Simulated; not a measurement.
Defect migration in RbCl (Fm-3m): Cl vacancy, charge state +1. Calculation: PBE, PAW (plane waves to 420 eV).

Cell of 64 host sites held at the relaxed PBE lattice; the Γ point alone; Fermi-Dirac width 0.01 eV, spin-restricted; finite-size errors left in. Static, classical nuclei. The charge state is imposed; whether it is stable for some Fermi level was not computed. Forms of the defect that were not tried may lie lower.

Barriers: single points on a 2×2×2 k-point mesh shifted by half a step at the bands' geometries.

Relaxed starting cell (atoms counted from 1):

```xyz
63
Lattice="13.3929 0.0000 0.0000 0.0000 13.3929 0.0000 0.0000 0.0000 13.3929" Properties=species:S:1:pos:R:3 pbc="T T T"
Rb    -0.2091     0.0033     0.0001
Rb    -0.0296     0.0029     6.6969
Rb    -0.0278     6.7010    -0.0001
Rb    -0.0151     6.7010     6.6993
Rb     6.8927    -0.0009    -0.0022
Rb     6.7164     0.0024     6.6957
Rb     6.7171     6.6973     0.0022
Rb     6.7060     6.6965     6.6990
Cl     3.3461     0.0020     6.6957
Cl     3.3438     6.6965     0.0027
Cl     3.3443     6.6959     6.6997
Cl    10.0387     0.0001     0.0003
Cl    10.0398     0.0014     6.6956
Cl    10.0415     6.6987     0.0011
Cl    10.0418     6.6967     6.6996
Rb    -0.0264     3.3695     3.3680
Rb    -0.0174     3.3716    10.0252
Rb    -0.0271    10.0278     3.3672
Rb    -0.0257    10.0337    10.0275
Rb     6.7123     3.3674     3.3634
Rb     6.7064     3.3702    10.0282
Rb     6.7096    10.0284     3.3698
Rb     6.7102    10.0313    10.0265
Cl     3.3425     3.2888     3.2856
Cl     3.3500     3.2858    10.1107
Cl     3.3371    10.1051     3.2885
Cl     3.3433    10.1126    10.1111
Cl    10.0409     3.3325     3.3341
Cl    10.0398     3.3387    10.0573
Cl    10.0377    10.0609     3.3383
Cl    10.0399    10.0639    10.0601
Rb     3.3382    -0.0010     3.5556
Rb     3.3443     0.0033     9.8329
Rb     3.3414     6.6980     3.3762
Rb     3.3432     6.7009    10.0199
Rb    10.0363    -0.0009     3.3717
Rb    10.0388     0.0091    10.0213
Rb    10.0395     6.6991     3.3562
Rb    10.0403     6.6963    10.0401
Cl     0.0532     0.0069     3.2889
Cl     0.0562     0.0064    10.1052
Cl     0.0061     6.6979     3.3335
Cl     0.0122     6.7038    10.0610
Cl     6.6216    -0.0027     3.2804
Cl     6.6297     0.0024    10.1055
Cl     6.6772     6.6974     3.3360
Cl     6.6770     6.7007    10.0605
Rb     3.3452     3.5566     0.0058
Rb     3.3482     3.3741     6.6924
Rb     3.3457     9.8359     0.0025
Rb     3.3450    10.0184     6.6973
Rb    10.0449     3.3693     0.0005
Rb    10.0422     3.3580     6.6980
Rb    10.0389    10.0248     0.0007
Rb    10.0405    10.0364     6.7012
Cl     0.0581     3.2880    -0.0044
Cl     0.0147     3.3366     6.6999
Cl     0.0572    10.1123     0.0036
Cl     0.0126    10.0618     6.6986
Cl     6.6317     3.2872     0.0023
Cl     6.6790     3.3332     6.6946
Cl     6.6304    10.1085     0.0023
Cl     6.6757    10.0611     6.6975
```
Cell charge +1.

End state 1 differs by these moves (Å; atoms that move under 0.08 Å are left out):

```tsv
atom	element	Δx	Δy	Δz
1	Rb	0.19	0.01	0.01
5	Rb	-0.18	0.01	0.01
9	Cl	0.00	-0.07	0.05
10	Cl	0.00	0.05	-0.08
19	Rb	-0.19	0.00	0.01
23	Rb	0.19	0.01	0.01
25	Cl	-0.01	0.05	-0.07
26	Cl	0.00	-0.07	0.05
27	Cl	0.00	3.20	3.20
32	Rb	0.00	0.02	-0.22
33	Rb	0.00	0.20	0.19
35	Rb	0.00	-0.22	0.01
41	Cl	0.00	-0.07	-0.08
44	Cl	0.05	-0.02	0.06
45	Cl	0.00	-0.07	-0.07
48	Rb	0.00	-0.22	0.01
50	Rb	-0.01	0.20	0.19
51	Rb	0.00	0.02	-0.22
58	Cl	0.00	-0.07	-0.08
62	Cl	0.00	-0.07	-0.07
```

### Question
Give the forward and backward barriers to end state 1 at the level PBE, PAW.

### Answer
forward 0.60 eV, backward 0.60 eV; at the saddle point atom 27 has neighbours 2 Rb at 3.00, 2 Rb at 3.51 Å. The program found a first-order saddle point.
